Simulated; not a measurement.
Electronic density of states of amorphous Si₂₄O₄₇H₂, density 2.19 g/cm³, on a 2×2×2 Γ-centred mesh with a Gaussian width of 0.1 eV; energies count from the Fermi level, whose place inside the gap is arbitrary. Cell and mesh are small, so fine structure isn't converged. Computed with PBE, scalar-relativistic without spin-orbit coupling (plane waves to 420 eV, PAW). Sampling: a 2×2×2 Γ-centred mesh; Fermi-Dirac width 0.01 eV; collinear spin, started from moments on atoms (at the end a net moment of 0.0 μB, with unpaired spins of both signs, a broken-symmetry state; no other order was tried). The usual formal charges leave 4 electrons over, so the level spacing at the Fermi energy parts defect or band states and needn't be the band gap. In the spin-polarised cell the level spacing at the Fermi energy can part levels of unlike spin. At PBE the levels at both edges of the gap are localised (band-tail or defect states), and the nearest spread-out levels lie 5.9 eV apart at the zone centre.

The cell was made by melting and quenching with the CHGNet potential and then relaxed with DFT. O atoms were pushed apart under 1.9 Å during the dynamics, to hinder bonds among them. The hot cell started wider than the set density and was brought back towards it in steps. It is the lowest in DFT energy of 2 quenches. It is a model cell: composition and starting density were chosen by hand, and all elements were melted together. No dispersion term was used. Its density started from a set value of 2.19 and ended at 2.19 g/cm³. The quench (nominally 530 K/ps over its main leg) was far faster than any real one, so the model tends to hold more defects than a real film. A cell of this size samples the disorder only roughly. The volume was held where the preparation left it, at a PBE pressure of -0.1 GPa (tension). Stress components on the final sampling reach 2.0 GPa.

```csv
E - EF (eV),states/(eV atom)
-12.00,0.07
-11.90,0.13
-11.80,0.17
-11.70,0.19
-11.60,0.19
-11.50,0.19
-11.40,0.19
-11.30,0.17
-11.20,0.17
-11.10,0.20
-11.00,0.19
-10.90,0.18
-10.80,0.21
-10.70,0.18
-10.60,0.11
-10.50,0.12
-10.40,0.19
-10.30,0.22
-10.20,0.20
-10.10,0.18
-10.00,0.19
-9.90,0.20
-9.80,0.20
-9.70,0.21
-9.60,0.20
-9.50,0.20
-9.40,0.22
-9.30,0.20
-9.20,0.16
-9.10,0.20
-9.00,0.24
-8.90,0.26
-8.80,0.28
-8.70,0.34
-8.60,0.40
-8.50,0.47
-8.40,0.52
-8.30,0.59
-8.20,0.60
-8.10,0.55
-8.00,0.54
-7.90,0.55
-7.80,0.42
-7.70,0.24
-7.60,0.19
-7.50,0.23
-7.40,0.31
-7.30,0.34
-7.20,0.31
-7.10,0.27
-7.00,0.29
-6.90,0.25
-6.80,0.31
-6.70,0.32
-6.60,0.23
-6.50,0.22
-6.40,0.31
-6.30,0.36
-6.20,0.47
-6.10,0.54
-6.00,0.55
-5.90,0.55
-5.80,0.61
-5.70,0.66
-5.60,0.66
-5.50,0.73
-5.40,0.75
-5.30,0.72
-5.20,0.70
-5.10,0.74
-5.00,0.85
-4.90,0.88
-4.80,0.77
-4.70,0.77
-4.60,0.74
-4.50,0.74
-4.40,0.85
-4.30,0.92
-4.20,0.91
-4.10,0.90
-4.00,0.89
-3.90,0.85
-3.80,0.79
-3.70,0.80
-3.60,0.83
-3.50,0.76
-3.40,0.66
-3.30,0.57
-3.20,0.38
-3.10,0.29
-3.00,0.22
-2.90,0.15
-2.80,0.04
-2.70,0.00
-2.60,0.00
-2.50,0.00
-2.40,0.00
-2.30,0.00
-2.20,0.00
-2.10,0.00
-2.00,0.00
-1.90,0.00
-1.80,0.03
-1.70,0.13
-1.60,0.10
-1.50,0.02
-1.40,0.00
-1.30,0.03
-1.20,0.07
-1.10,0.03
-1.00,0.00
-0.90,0.00
-0.80,0.04
-0.70,0.07
-0.60,0.02
-0.50,0.00
-0.40,0.00
-0.30,0.00
-0.20,0.00
-0.10,0.00
0.00,0.00
0.10,0.00
0.20,0.00
0.30,0.00
0.40,0.00
0.50,0.00
0.60,0.02
0.70,0.07
0.80,0.04
0.90,0.00
1.00,0.01
1.10,0.06
1.20,0.05
1.30,0.01
1.40,0.00
1.50,0.00
1.60,0.00
1.70,0.00
1.80,0.00
1.90,0.00
2.00,0.00
2.10,0.06
2.20,0.14
2.30,0.07
2.40,0.01
2.50,0.01
2.60,0.02
2.70,0.03
2.80,0.06
2.90,0.06
3.00,0.07
3.10,0.09
3.20,0.07
3.30,0.07
3.40,0.07
3.50,0.09
3.60,0.11
3.70,0.10
3.80,0.11
3.90,0.08
4.00,0.08
4.10,0.16
4.20,0.21
4.30,0.16
4.40,0.21
4.50,0.26
4.60,0.24
4.70,0.25
4.80,0.27
4.90,0.30
5.00,0.36
5.10,0.39
5.20,0.40
5.30,0.42
5.40,0.42
5.50,0.42
5.60,0.42
5.70,0.44
5.80,0.48
```

The level spacing at the Fermi energy on this mesh is 1.40 eV; the broadening fills part of it in the curve.
